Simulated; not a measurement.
Adsorption energy and surface dipole of H2 on the 1x1 (101) surface of anatase TiO2 (cut with top plane O), one in a 2x1 cell, started at the site 'over Ti at depth 0.9 Å', worked from the runs' numbers; total energies count from the potentials' own zero.

Calculation: PBE with D3(BJ) dispersion (plane waves to 420 eV, PAW).

Slab: 38 atoms, 9.4 Å thick at the start under the adsorbate (thin: gaps and levels are the slab's own); k 3x4x1, smearing 0.01 eV, dipole-corrected; 14 atoms held, the rest relaxed; no symmetry held; no spin, no spin-orbit, no U. At the end no host atom lies within bonding distance. In D3-corrected PBE it is, or lies within 0.03 eV of, the lowest of the starts that converged.

```csv
quantity,value
slab with the adsorbate,-43701.084 eV
"clean slab, same cell and mesh",-43669.196 eV
"reference, H2(g)",-31.747 eV
area of the cell,39.58 Å²
change of the step from the bottom to the top vacuum level,-0.271 eV
```

Task: What is the adsorption energy against this reference?

Result: E(slab + adsorbate) − E(slab) − E(reference) = -0.14 eV, so in this state the adsorbate is more stable than in the reference, at a coverage of 2.53 a nm².

Task: What dipole does adsorption add to the slab along the outward normal (Helmholtz relation, ε₀ = 0.005526 e/(V·Å))?

Result: p = −ε₀·A·ΔV = 0.059 e·Å = 0.28 D; its positive end points to the vacuum, which lowers the vacuum level.
